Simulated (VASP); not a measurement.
## AlN: energy against the displacement of an atom

AlN (zinc blende, F-43m, 10.486 Å³/atom and stress up to 0.13 GPa in the relaxed cell, cube axes along x, y and z) under a displacement u of the N atom at (1.094, 1.094, 1.094) Å, one of 2 in the cell, and of all its periodic images, along (1, 1, 1). PBEsol in VASP (plane waves, PAW), 600 eV, 12×12×12 Γ-centred mesh, Gaussian smearing 0.05 eV; the cell and the other atoms are held.

Here u stands for displacement and y for E less E0.

| displacement (Å) | E less E0 (meV/cell) |
|---|---|
| -0.070 | 39.5 |
| -0.040 | 12.3 |
| -0.020 | 3.0 |
| 0.000 | 0.0 |
| 0.020 | 2.8 |
| 0.040 | 10.8 |
| 0.070 | 31.5 |
| 0.180 | ? |

**Question.** Fit y against u with a parabola, and predict the withheld value at u = 0.180.

**Answer.** Least squares gives y = -0.01 - 45.22·u + 7245.8·u². Residuals (row less fit): 0.84, -1.09, -0.79, 0.01, 0.82, 1.03, -0.83; standard error 1.11 (degrees of freedom: 4). Twice the quadratic coefficient is the force constant of this zone-centre displacement, 14.5 ± 0.4 eV/Å². At the withheld row, y = -0.01 - 45.22 × 0.18 + 7245.8 × 0.18² = 226.61 meV/cell. The calculation gives 174.1 meV/cell, 52.51 meV/cell below the prediction (30.2 % of the range of y in the table). The row lies outside the fitted rows, so this is an extrapolation. From the scatter of the fitted rows alone, a prediction at this place has a standard error of 6.91 meV/cell, so the miss is 7.6 times that.

A polynomial of degree 3 through the 12 other runs of the series gives 167.8 there, so most of the miss is curvature that the fit leaves out. AlN is here a metastable form; wurtzite is the usual one. Rows are the converged runs of the series near zero and its far end, less any whose ions stayed unrelaxed beside relaxed ones; series whose fitted rows scatter by over a few per cent of the range, as at a crossing or softening among them, aren't shown in this form. Most that stay on the fit to the last digits aren't either.
